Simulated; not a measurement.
End structure of the (110) surface of rutile TiO2 in its 1x1 cell (cut with top plane O, bottom plane O), outermost plane spacing 1.28 Å in the ideal cut:

```
CELL_PARAMETERS angstrom
      2.96382     0.00000     0.00000
      0.00000     6.56689     0.00000
      0.00000     0.00000    28.50000
ATOMIC_POSITIONS crystal
  O  0.00000 0.00000 0.27745
  O  0.50000 0.68849 0.31946
  O  0.50000 0.31151 0.31946
  Ti 0.00000 0.50000 0.33235
  Ti 0.50000 0.00000 0.31478
  O  0.00000 0.00000 0.36793
  O  0.00000 0.50000 0.39539
  O  0.50000 0.19593 0.44000
  O  0.50000 0.80407 0.44000
  Ti 0.00000 0.00000 0.43158
  Ti 0.50000 0.50000 0.44655
  O  0.00000 0.50000 0.48622
  O  0.00000 0.00000 0.51378
  O  0.50000 0.69593 0.56000
  O  0.50000 0.30407 0.56000
  Ti 0.00000 0.50000 0.56842
  Ti 0.50000 0.00000 0.55345
  O  0.00000 0.00000 0.60461
  O  0.00000 0.50000 0.63207
  O  0.50000 0.18849 0.68054
  O  0.50000 0.81151 0.68054
  Ti 0.00000 0.00000 0.66765
  Ti 0.50000 0.50000 0.68522
  O  0.00000 0.50000 0.72255
```

Set-up: 24 atoms, O16Ti8, 12.4 Å thick at the start; mesh 9x4x1; 0.025 eV smearing; dipole correction on; single point; on the structure that PBE left under its start's symmetry; no spin, no spin-orbit, no U.

Task: What is the computed surface energy (mean of both faces) (r2SCAN, at the PBE geometry)?

Result: 0.63 J/m²

Task: Estimate the ionisation potential (bulk valence edge below the top vacuum level) that r2SCAN, at the PBE geometry returns for this input.

Result: 6.61 eV

Task: What is the computed electron affinity (the ionisation potential less the bulk band gap) (r2SCAN, at the PBE geometry)?

Result: 4.42 eV
